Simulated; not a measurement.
## Cd(GaSe2)2: strain along the normal

Cd(GaSe2)2 (I-4, 25.251 Å³/atom and stress up to 0.01 GPa in the relaxed cell, c along z) under an equal strain ε in the (001) plane with the normal axis free, as in a coherent film. PBEsol in a plane-wave DFT program (PAW, default set), 420 eV, 8×8×8 Γ-centred mesh, Fermi-Dirac smearing 0.05 eV; ions are relaxed, or left where forces stay under 0.02 eV/Å, within the symmetry of each cell.

Here s stands for strain and y for normal strain.

```
strain (%)  normal strain (%)
----------  -----------------
-3.00                       ?
-1.50                    1.69
-0.75                    0.86
0.00                     0.00
0.75                    -0.86
1.50                    -1.74
```

Task: Using a straight line, estimate the missing y at s = -3.00 from the other rows, showing the fit.

Result: Means: s 0, y -0.010. About the means, the sum of products is -6.4350 and the sum of squares of s is 5.6250; the slope is their ratio. Least squares gives y = -0.010 - 1.1440·s. Residuals (row less fit): -0.016, 0.012, 0.010, 0.008, -0.014; standard error 0.016 (degrees of freedom: 3). The slope, -1.144 ± 0.007, is the elastic response of the normal axis, −2C13/C33. At the withheld row, y = -0.010 - 1.1440 × (-3.00) = 3.422%. The calculation gives 3.31%, 0.112% below the prediction (2.2 % of the range of y in the table). The row lies outside the fitted rows, so this is an extrapolation. From the scatter of the fitted rows alone, a prediction at this place has a standard error of 0.027%, so the miss is 4.1 times that.

A polynomial of degree 2 through the 8 other runs of the series gives 3.31 there, so most of the miss is curvature that the fit leaves out. The start is a measured cell from the literature; how it stands against other phases or cation orders wasn't checked. Rows are the converged runs of the series near zero and its far end; series whose fitted rows scatter by over a few per cent of the range, as at a crossing or softening among them, aren't shown in this form, nor equations of state whose B0' disagrees with the runs' pressures. Most that stay on the fit to the last digits aren't either.
